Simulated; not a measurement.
# KMgF3: response to strain

The reference is KMgF3 in the cubic perovskite structure (space group Pm-3m, No. 221; a = 3.9913 Å). Axes: x, y, z lie along the cube axes.

Strains are applied to the cell and any free atomic positions relax; under biaxial strain the out-of-plane vector relaxes too.

All numbers come from PBEsol, no SOC.

Notes on the quantities. in-plane stress: mean in-plane stress (compression positive).

| change | in-plane stress | smallest direct gap | volume per atom |
|---|---|---|---|
| base | – | 7.44 eV | 12.72 Å³ |
| biaxial strain −2.50 %, plane normal [111], relaxed out of plane | +4.1 GPa | 7.61 eV | 12.29 Å³ |
| biaxial strain −2.00 %, plane normal [111], relaxed out of plane | +3.2 GPa | 7.58 eV | 12.38 Å³ |
| biaxial strain −1.50 %, plane normal [111], relaxed out of plane | +2.3 GPa | 7.55 eV | 12.46 Å³ |
| biaxial strain −1.00 %, plane normal [111], relaxed out of plane | +1.5 GPa | 7.51 eV | 12.55 Å³ |
| biaxial strain −0.50 %, plane normal [111], relaxed out of plane | +0.8 GPa | 7.48 eV | 12.63 Å³ |

Whether these cells are dynamically stable was not tested.
